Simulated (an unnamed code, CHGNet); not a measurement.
**PbTe (rock salt), {110} plane, cut in the gap of 2.32 Å between PbTe and PbTe layers, slip along 1/2<110>**

One fault in a tilted periodic cell of 6 layers (13.936 Å high, held); atoms relax along the normal alone, and the height is held, so the fault can open only by squeezing the other layers. In so thin a cell this raises the peaks strongly: the energies compare the two levels in the same cell and aren't those of a fault free to open in a thick crystal. Slip vector 4.645 Å long. Levels: PBE (unnamed code, plane waves, PAW) and the machine-learned potential CHGNet 0.3.0.

Spin-orbit coupling is left out.

```
fraction of slip  CHGNet γ (mJ/m²)  PBE γ (mJ/m²)
----------------  ----------------  -------------
0.000                            0              0
0.056                          5.7             36
0.111                           24     (withheld)
0.167                           52            180
0.222                           85            245
0.278                          114            299
0.333                          138     (withheld)
0.389                          156            374
0.444                          168            393
0.500                          173            399
0.556                          168            393
0.611                          156            374
0.667                          138     (withheld)
0.722                          114            299
0.778                           85            245
0.833                           52            180
0.889                           24     (withheld)
0.944                          5.7             36
```

Some entries are withheld; supply them.


- 0.111, PBE γ (mJ/m²): 108
- 0.333, PBE γ (mJ/m²): 342
- 0.667, PBE γ (mJ/m²): 342
- 0.889, PBE γ (mJ/m²): 107

At the PBE peak CHGNet gives 43 % of the PBE energy.
